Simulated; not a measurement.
Starting structure for Cu on the 1x1 (100) surface of cubic SrTiO3 (a phase of room or higher temperature, not the 0 K ground state) (cut with top plane 2 O + Ti), one in a 1x1 cell, started at the site 'hollow O-O-O-O over Sr at depth 1.8 Å'.

Host crystal: cubic SrTiO3, with a band gap (PBE, scalar-relativistic without spin-orbit coupling).

```xyz
14
Lattice="3.9368 0.0000 0.0000 0.0000 3.9368 0.0000 0.0000 0.0000 27.0000" Properties=species:S:1:pos:R:3 pbc="T T T"
O      0.0000     1.9684     9.5853
O      1.9684     0.0000     9.5853
Ti     1.9684     1.9684     9.6748
O      1.9684     1.9684    11.5228
Sr     0.0000     0.0000    11.4058
O      0.0000     1.9684    13.5000
O      1.9684     0.0000    13.5000
Ti     1.9684     1.9684    13.5000
O      1.9684     1.9684    15.4772
Sr     0.0000     0.0000    15.5942
O      0.0000     1.9684    17.4147
O      1.9684     0.0000    17.4147
Ti     1.9684     1.9684    17.3252
Cu     3.9368     0.0000    18.9547
```

All values below come from PBE (plane waves to 420 eV, PAW).

Slab: 14 atoms, 7.8 Å thick at the start under the adsorbate (thin: gaps and levels are the slab's own); k 6x6x1, smearing 0.01 eV, dipole-corrected; 5 atoms held, the rest relaxed; start symmetry kept, larger cells not searched; spin-polarised, no spin-orbit, no U, no dispersion correction. Held atoms (counted from 1): 1, 2, 3, 4, 5.

Task: Which atoms move most when this structure relaxes, how far, and what energy is gained?

Result: the energy falls by 0.39 eV. The run ends with a moment of 0.3 μB a cell, a value that depends on the mesh. At the end it is bonded to 4 O + Sr + 4 Ti. In PBE it is, or lies within 0.03 eV of, the lowest of the starts that converged. Moves over a fifth of the largest (Å, atoms counted from 1):

```tsv
atom	Δx	Δy	Δz
Cu14	0.00	0.00	-0.35
Sr10	0.00	0.00	-0.28
O11	0.00	0.00	0.19
O12	0.00	0.00	0.19
O9	0.00	0.00	0.09
Ti13	0.00	0.00	0.09
```

Path of the relaxation:

```
step  E − E_final (eV)  largest force component (eV/Å)
----  ----------------  ------------------------------
1                0.386                           1.210
2                0.203                           0.618
3                0.046                           0.327
4                0.006                           0.247
5                0.002                           0.177
6                0.002                           0.247
7                0.000                           0.012
8                0.000                           0.012
```
